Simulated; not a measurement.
We consider CsCl-type ScAu, described by PBE (plane waves, PAW).

Run with plane-wave cutoff 500 eV, scalar-relativistic PAW data made under PBE.

Computed at the level's own relaxed cell.

Give the computed equilibrium volume per atom and lattice constant a.


* **equilibrium volume per atom**: 19.76 Å³/atom
* **lattice constant a**: 3.406 Å

Spin–orbit coupling is not included; it can shift volumes and moduli of such heavy elements.

Cost on a shared machine: very roughly 50 core-seconds.

The program is a code for electronic structure.
